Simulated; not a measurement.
W2C: pressure −2 GPa

Start from W$_{2}$C (space group P-3m1, No. 164; a = 3.0415 Å, c = 4.6473 Å).

Now apply this change: a negative pressure, −2 GPa.

All numbers come from Kohn–Sham DFT with the r2SCAN+rVV10 functional, run with PAW and 500 eV plane waves, no spin-orbit coupling. Settings: 18×18×10 k-points, 0.05 eV Fermi–Dirac smearing.

| quantity | base | changed | shift |
|---|---|---|---|
| volume per atom | 12.41 Å³ | 12.49 Å³ | +0.08 Å³ |
| density | 16.93 g/cm³ | 16.83 g/cm³ | -0.10 g/cm³ |
| lattice parameter a | 3.042 Å | 3.049 Å | +0.007 Å |
| enthalpy H = E + PV relative to the base's energy | – | -0.16 eV/atom | – |
| band gap | zero | zero | – |

Final structure:

```xyz
3
Lattice="3.0488 0.0000 0.0000 -1.5244 2.6403 0.0000 0.0000 0.0000 4.6533" Properties=species:S:1:pos:R:3 pbc="T T T"
C      0.0000     0.0000     0.0000
W      0.0000     1.7602     1.1825
W      1.5244     0.8801     3.4707
```

Load acts through the strain it causes; cell and atoms are relaxed under it. Stability against distortions was not tested. The final runs are not spin-polarised.
